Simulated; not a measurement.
## By hand: surface energy of the Ga(010) slab, the mean of its two faces

We look at the surface energy of the Ga(010) slab, the mean of its two faces. Reaction: 24 Ga (Cmce) → cell A.

A: a slab of Ga (Cmce) cut along (010), 24 atoms, square cell of 4.58 Å (21.0 Å²), symmetry Pbcm within 0.02 Å, 21.6 Å thick under 16 Å of vacuum, in-plane vectors held at the crystal's; planes from bottom to top: Ga2 × 12; all atoms within 0.5 Å of the crystal's sites, in a cell too small to show a reconstruction; spin state with PBE: run without spin.

The program with PAW potentials; structures come from PBE relaxations, nuclei static, no net charge. The program runs with its PAW set soft_1. Other levels take these structures. The lattices are those relaxed with PBE, so at other levels the solids can be strained, which adds to the spread. Larger cells are relaxed from a start prepared with the learned potential CHGNet till forces fall under 0.03 eV/Å, which some starts already meet. A dispersion term (D3(BJ), or D4 for r2SCAN) was computed beside these levels and is taken off wherever the name lacks it. Space groups of crystals are read within 0.01 Å.

Total energies of the cells in eV, at zero smearing width. They compare only within one column; the weights balance every element.

```json
[
 {"cell": "A: Ga(010) slab", "atoms": "24", "weight": "+1", "r2SCAN": "-90963.53579", "RPBE": "-90924.44663"},
 {"cell": "Ga (Cmce)", "atoms": "4", "weight": "−6", "r2SCAN": "-15161.03873", "RPBE": "-15154.40748"}
]
```

r2SCAN: (-90963.53579) − 6 × (-15161.03873) = 2.6966 eV; dividing by 2 × 21.003 Å² and converting at 16.022 J/m² per eV/Å² gives 1.03 J/m².

RPBE: (-90924.44663) − 6 × (-15154.40748) = 1.9983 eV; dividing by 2 × 21.003 Å² and converting at 16.022 J/m² per eV/Å² gives 0.76 J/m².
